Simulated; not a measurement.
Consider this model of amorphous Si24O47S.

```
CELL_PARAMETERS angstrom
     10.30729     0.00000     0.00000
      0.00000    10.30729     0.00000
      0.00000     0.00000    10.30729
ATOMIC_POSITIONS crystal
  Si 0.68558 0.59743 0.22113
  Si 0.57869 0.22902 0.90753
  Si 0.71602 0.89304 0.14882
  Si 0.66557 0.21420 0.44201
  Si 0.69735 0.48470 0.50006
  Si 0.84864 0.60628 0.96121
  Si 0.18616 0.72523 0.32259
  Si 0.01266 0.28407 0.18265
  Si 0.11253 0.69023 0.02594
  Si 0.15003 0.10523 0.47750
  Si 0.50547 0.32837 0.64624
  Si 0.10183 0.47590 0.42020
  Si 0.03438 0.70347 0.56552
  Si 0.77253 0.66096 0.69208
  Si 0.50211 0.06820 0.26769
  Si 0.19411 0.31132 0.66430
  Si 0.36793 0.90016 0.45095
  Si 0.27372 0.20902 0.23469
  Si 0.25023 0.79228 0.77419
  Si 0.88194 0.06613 0.31741
  Si 0.62230 0.98993 0.88900
  Si 0.51788 0.35105 0.18090
  Si 0.05647 0.42663 0.92463
  Si 0.50931 0.78739 0.69309
  O  0.03737 0.38538 0.30403
  O  0.78373 0.51485 0.62801
  O  0.19359 0.77167 0.92323
  O  0.75306 0.66501 0.85050
  O  0.48433 0.00067 0.40490
  O  0.24078 0.98104 0.48765
  O  0.36483 0.08543 0.19725
  O  0.23696 0.20795 0.38767
  O  0.56407 0.22598 0.29973
  O  0.89014 0.19118 0.21992
  O  0.70346 0.13044 0.87868
  O  0.36173 0.33665 0.19395
  O  0.60984 0.00510 0.18079
  O  0.99456 0.56475 0.49387
  O  0.77656 0.55367 0.09642
  O  0.32398 0.80316 0.33315
  O  0.17017 0.40770 0.54328
  O  0.08163 0.78184 0.43138
  O  0.58770 0.30795 0.04811
  O  0.14156 0.19498 0.15547
  O  0.14568 0.53416 0.00096
  O  0.44005 0.81585 0.55583
  O  0.39885 0.71495 0.78034
  O  0.57063 0.20288 0.56643
  O  0.92486 0.49766 0.87249
  O  0.01300 0.06379 0.40551
  O  0.27028 0.93683 0.73801
  O  0.54656 0.45112 0.55074
  O  0.14983 0.70278 0.67381
  O  0.89635 0.74657 0.63715
  O  0.35267 0.30514 0.67158
  O  0.63075 0.70033 0.63703
  O  0.57024 0.33810 0.79164
  O  0.75555 0.08930 0.41460
  O  0.70970 0.89990 0.99079
  O  0.13967 0.73853 0.17337
  O  0.12615 0.17521 0.61706
  O  0.13336 0.35463 0.80579
  O  0.55954 0.49661 0.21691
  O  0.74965 0.34502 0.43938
  O  0.98921 0.33849 0.03840
  O  0.95471 0.71240 0.00960
  O  0.59648 0.90367 0.76092
  O  0.84808 0.93686 0.22872
  O  0.66240 0.75264 0.19921
  O  0.72253 0.58323 0.37598
  O  0.20914 0.57013 0.35113
  S  0.43637 0.08322 0.91655
```

Methods: PBE, scalar-relativistic without spin-orbit coupling; r2SCAN, scalar-relativistic without spin-orbit coupling; HSE06, scalar-relativistic without spin-orbit coupling. Neutral PBE cell, which sets geometry, pressure and energy: sampling: a 2×2×2 Γ-centred mesh; Fermi-Dirac width 0.01 eV; collinear spin, started from moments on atoms. Exact exchange is cut at the faces of this 10 Å cell, which leaves hybrid gaps a finite-size error.

A CHGNet melt-quench gave the starting glass, which DFT then relaxed. O atoms were pushed apart under 1.9 Å during the dynamics, to hinder bonds among them. The hot cell started wider than the set density and was brought back towards it in steps. It is the lowest in DFT energy of 2 quenches. It is a model cell: composition and starting density were chosen by hand, and all elements were melted together. No dispersion term was used. Its density started from a set value of 2.21 and ended at 2.21 g/cm³. Cooling (nominally 480 K/ps over its main leg) ran many orders faster than in experiment, which tends to leave more defects and strain. Values belong to this one cell and scatter from quench to quench. The volume was held where the preparation left it. Cycles of charging lowered its energy after that relaxation.

Question: Give the pressure, the energy against reference phases and the spacing of the highest filled and lowest empty levels.

Answer: 
| Property | Result |
|---|---|
| Pressure on a 2×2×2 Γ-centred mesh | 5.4 kbar |
| Largest force and stress component on that mesh (the relaxation ran on the zone centre alone) | 0.02 eV/Å and 2.9 GPa |
| Energy relative to alpha cristobalite + SiS2 (Ibam) (lowest mix at this level among the phases computed, not always the ambient ones) | 0.170 eV/atom |
| Level gap on a 2×2×2 Γ-centred mesh (PBE) | 2.22 eV |
| Level gap at the zone centre (PBE) | 2.22 eV |
| Level gap at the zone centre (r2SCAN) | 2.77 eV |
| Level gap at the zone centre (HSE06) | 3.80 eV |
| Distance between the nearest levels spread over more than a fifth of the atoms or a third of the atoms of their main element (six at least) (PBE, zone centre) | 4.85 eV |
| Net moment | 0.00 μB |

Question: At PBE and the zone centre, how localised are the states just below and above the Fermi level (participation number: the atoms over which a state spreads)?

Answer: The highest filled state is spread over 1.7 atoms' worth, largest on O51, with weights by element (charge in smoothed Voronoi cells) O 0.88, Si 0.08, S 0.04. The lowest empty state is spread over 45.7 atoms' worth, largest on Si22, with weights by element (charge in smoothed Voronoi cells) O 0.65, Si 0.33, S 0.01.

At PBE the levels at the filled edge of the gap are localised (band-tail or defect states), and the nearest spread-out levels lie 4.9 eV apart at the zone centre.

Neighbours within Si-Si 2.60 Å, Si-O 1.98 Å, Si-S 2.53 Å, O-O 1.58 Å, O-S 2.05 Å, S-S 2.46 Å count as bonded. Two cations that share two anions don't count as bonded, nor two that share one unless they lie closer than Si-Si 2.38 Å, Si-S 2.31 Å, S-S 2.25 Å.

Added carriers, by PBE, scalar-relativistic without spin-orbit coupling run with an electronic-structure code on the zone centre alone. Charged cells keep the cell fixed and stand in a uniform background, with no image correction, at a width of 0.01 eV; where the count is odd the moment is locked at 1 μB, unless the neutral cell bore moments. Each starts from the undistorted neutral geometry alone. PBE's self-interaction favours spread-out carriers, so it can miss traps that a hybrid finds.

Question: What happens at PBE when the cell takes an extra electron and the atoms relax?

Answer: Relaxation lowers the charged cell by 1.36 eV. The largest moves are O63 0.88 Å, O29 0.59 Å, O33 0.54 Å, Si22 0.42 Å. The level that holds the added charge spreads over 4.2 atoms' worth, most on Si22 (weight 0.45): a localised (trapped) carrier, which neighbours of that atom can share. Bonds broken: Si22-O33. Made neutral again at that geometry, the cell lies +1.48 eV from the neutral start.

Question: What happens at PBE when the cell takes a hole and the atoms relax?

Answer: Relaxation lowers the charged cell by 0.62 eV. The largest moves are O53 0.33 Å, O51 0.27 Å, O43 0.27 Å, S72 0.26 Å. The level that was emptied spreads over 3.0 atoms' worth, most on O51 (weight 0.50): a localised (trapped) carrier, which neighbours of that atom can share. No bond crosses its cut-off with a change of over 0.15 Å. Made neutral again at that geometry, the cell lies +0.76 eV from the neutral start.

Ahead of the cycles of charging, a PBE run started with 1 μB on atoms that lack a bond or may hold spare charge kept moments and lay lower, so the cell was relaxed again with them.
